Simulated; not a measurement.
Start from PbO (space group P4/nmm, No. 129; a = 3.970 Å, c = 4.705 Å). Axes: x, y, z lie along a, b, c of the conventional cell.

Calculations: Kohn–Sham DFT with the PBEsol-D3(BJ) functional, run with PAW and 420 eV plane waves, no spin-orbit coupling.

Base values:

The band gap comes out as 0.90 eV. The smallest direct gap comes out as 1.97 eV.

It is then changed as follows: uniaxial strain ε_zz = +1.20 %, all other strain components held at zero; the atoms relax in the strained cell.

### Question
Estimate the effect on the stress.

### Answer
The stress (xx, yy, zz, yz, xz, xy; compression positive) is (-0.28, -0.28, -0.35, 0.00, 0.00, 0.00) GPa.

### Question
How does this affect the band gap?

### Answer
The band gap rises by 0.037 eV, from 0.90 eV to 0.93 eV.

### Question
How does this affect the smallest direct gap?

### Answer
The smallest direct gap grows by 0.038 eV (1.97 eV → 2.00 eV).

Spin-orbit coupling, missing from the scalar runs, can matter with Pb. No phonon test of stability was made.
